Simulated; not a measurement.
Band gap (eV)

Cell A: Si (diamond, Fd-3m), 2 atoms in the cell, k-point mesh 10×10×10 on the run's own vectors. Conventional cell: a = b = c = 5.470 Å, α = β = γ = 90.00°.

Cell B: SrTiO3 (cubic perovskite, Pm-3m), 5 atoms in the cell; spin state with PBE: run without spin, k-point mesh 10×10×10 on the run's own vectors. Conventional cell: a = 3.9365 Å, b = 3.9365 Å, c = 3.9365 Å, α = 90.00°, β = 90.00°, γ = 90.00°.

Cell C: BaTiO3 (P4mm), 5 atoms in the cell; spin state with PBE: run without spin, k-point mesh 8×8×8 on the run's own vectors. Conventional cell: a = 3.985 Å, b = 3.985 Å, c = 4.205 Å, α = 90.00°, β = 90.00°, γ = 90.00°.

Plane-wave PAW calculations with the program, its PAW set soft_1, cutoff 420 eV, 500 eV for r2SCAN. The structures are at rest with PBE; other levels are single points on them. Neutral cells; Fermi-Dirac smearing of at most 0.05 eV in the solids, energies taken to zero width. The lattices are those relaxed with PBE, so at other levels the solids can be strained, which adds to the spread. The structures are the rest points that the relaxations reached, not proven lowest. Spin-orbit coupling is left out. A dispersion term ran beside these levels; it doesn't touch the electrons. Gaps are highest filled to lowest empty Kohn-Sham level on the run's k-point mesh, states of defects and surfaces included; edges off the mesh make the true gap smaller, and under 0.08 eV counts as none.

```csv
cell,PBE,r2SCAN
A,0.62 (indirect),(withheld)
B,1.85 (indirect),2.21 (indirect)
C,1.85 (indirect),2.21 (indirect)
```

**Question.** Fill in the missing entries.

**Answer.** 
- A, r2SCAN: 0.80 (indirect)
